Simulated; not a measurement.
**YN: energy against strain**

YN (rock salt, Fm-3m, 14.667 Å³/atom at rest) under an equal strain ε in the (001) plane with the normal axis free, as in a coherent film. r2SCAN in a plane-wave DFT program (PAW, default set), 500 eV, 12×12×12 Γ-centred mesh, Fermi-Dirac smearing 0.05 eV; ions are relaxed within the symmetry of each cell.

Here s stands for strain and y for E less E0.

| strain (%) | E less E0 (meV/atom) |
|---|---|
| -3.00 | ? |
| -1.50 | 8.26 |
| -1.00 | 3.60 |
| -0.50 | 0.88 |
| 0.00 | 0.00 |
| 0.50 | 0.84 |
| 1.00 | 3.32 |
| 1.50 | 7.32 |

Task: Using a parabola, estimate the missing y at s = -3.00 from the other rows, showing the fit.

Result: Least squares gives y = -0.004 - 0.2443·s + 3.4638·s². Residuals (row less fit): 0.104, -0.104, -0.104, 0.004, 0.100, 0.104, -0.103; standard error 0.127 (degrees of freedom: 4). Twice the quadratic coefficient over the volume, 2 × 3.4638 meV × 10⁴ × 0.1602 / 14.667 Å³, is twice the biaxial elastic modulus of this plane = 757 ± 12 GPa. At the withheld row, y = -0.004 - 0.2443 × (-3.0) + 3.4638 × (-3.0)² = 31.903 meV/atom. The calculation gives 35.15 meV/atom, 3.247 meV/atom above the prediction (9.2 % of the range of y in the table). The row lies outside the fitted rows, so this is an extrapolation. From the scatter of the fitted rows alone, a prediction at this place has a standard error of 0.484 meV/atom, so the miss is 6.7 times that.

One order more, fitted to all 13 runs of the series, follows each within 0.04, so the miss is the next term of a smooth law. Rows are the converged runs of the series near zero and its far end; series whose fitted rows scatter by over a few per cent of the range, as at a crossing or softening among them, aren't shown in this form. Most that stay on the fit to the last digits aren't either.
